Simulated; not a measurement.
CeO2(111)-slab (9 atoms), space group P-3m1.

```
CELL_PARAMETERS angstrom
      3.74391     0.00000     0.00000
     -1.87196     3.24232     0.00000
      0.00000     0.00000    25.86600
ATOMIC_POSITIONS crystal
  O  0.00000 0.00000 0.34329
  Ce 0.33333 0.66667 0.37527
  O  0.66667 0.33333 0.40716
  O  0.33333 0.66667 0.46799
  Ce 0.66667 0.33333 0.50000
  O  0.00000 0.00000 0.53201
  O  0.66667 0.33333 0.59284
  Ce 0.00000 0.00000 0.62473
  O  0.33333 0.66667 0.65671
```

Calculation: PBE+D3(BJ) (plane waves to 420 eV, PAW). No spin–orbit coupling; the runs are not spin-polarised; PBE gaps are too small against experiment; cerium has no Hubbard term. Its k-point mesh 9×9×1, Fermi–Dirac width 0.01 eV.

Question: List the levels next to the gap at Γ of this cell's own (folded) zone, from the top of the valence band (the table ends after a fixed count of bands, which can cut a degenerate set).

Answer: 
```tsv
band	E − E_v (eV)
v4	-0.508
v3	-0.508
v2	-0.474
v1	-0.474
c1	2.017
c2	2.193
c3	2.198
c4	2.198
```
